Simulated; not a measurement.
```xyz
40
Lattice="3.2181 0.0000 0.0000 -1.6091 2.7870 0.0000 0.0000 0.0000 53.6275" Properties=species:S:1:pos:R:3 pbc="T T T"
Mg     0.0000     1.8580    -0.0906
O      0.0000     1.8580     1.8962
Mg     1.6091     0.9290     2.5591
O      1.6091     0.9290     4.5445
Mg     0.0000     1.8580     5.2071
O      0.0000     1.8580     7.1925
Mg     1.6091     0.9290     7.8580
O      1.6091     0.9290     9.8470
Zn     0.0000     1.8580    10.5577
O      0.0000     1.8580    12.5519
Zn     1.6091     0.9290    13.2456
O      1.6091     0.9290    15.2421
Zn     0.0000     1.8580    15.9362
O      0.0000     1.8580    17.9326
Zn     1.6091     0.9290    18.6267
O      1.6091     0.9290    20.6230
Zn     0.0000     1.8580    21.3171
O      0.0000     1.8580    23.3134
Zn     1.6091     0.9290    24.0075
O      1.6091     0.9290    26.0038
Zn     0.0000     1.8580    26.6979
O      0.0000     1.8580    28.6942
Zn     1.6091     0.9290    29.3883
O      1.6091     0.9290    31.3846
Zn     0.0000     1.8580    32.0787
O      0.0000     1.8580    34.0750
Zn     1.6091     0.9290    34.7691
O      1.6091     0.9290    36.7654
Zn     0.0000     1.8580    37.4595
O      0.0000     1.8580    39.4559
Zn     1.6091     0.9290    40.1500
O      1.6091     0.9290    42.1464
Zn     0.0000     1.8580    42.8404
O      0.0000     1.8580    44.8369
Zn     1.6091     0.9290    45.5309
O      1.6091     0.9290    47.5275
Zn     0.0000     1.8580    48.2210
O      0.0000     1.8580    50.2177
Zn     1.6091     0.9290    50.9150
O      1.6091     0.9290    52.9062
```

Methods: PBE (plane waves to 420 eV, PAW); HSE06 (plane waves to 420 eV, PAW). Geometries and values that name no level are of the first. Spin–orbit coupling is left out; PBE gaps are too small against experiment. Its k-point mesh 9×9×1, Fermi–Dirac width 0.01 eV. HSE06 ran on meshes of its own (9×9×4); its edges and gaps are taken over the mesh and over extra points off it, mostly where PBE has its edges.

Problem. This cell holds two materials in layers. Name them, and give its gap and band alignment.

Solution. A (0001) superlattice of 4 layers of MgO and 16 of ZnO (both in the wurtzite type), in-plane lattice that of GaN; the cell holds Mg4O20Zn16 (MgO held in this type, which need not be the stable form). Offsets are the edge of ZnO less that of MgO.
The strain of bulk ZnO held on this lattice, in plane and along the normal is -1.87 %, then +1.69 % and the PBE gap of the superlattice over the mesh and listed points off it is 0.67 eV. The slope of the mean potential energy in MgO is +4.6 MV/cm × e and the slope of the mean potential energy in ZnO is -1.0 MV/cm × e. The valence offset, ZnO less MgO (PBE) is +1.29 eV and the valence offset, ZnO less MgO (HSE06 edges on the PBE line-up) is +1.27 eV. The conduction offset, ZnO less MgO (HSE06 edges on the PBE line-up) comes out as -1.70 eV. The alignment (HSE06 edges on the PBE line-up) is type I (straddling).
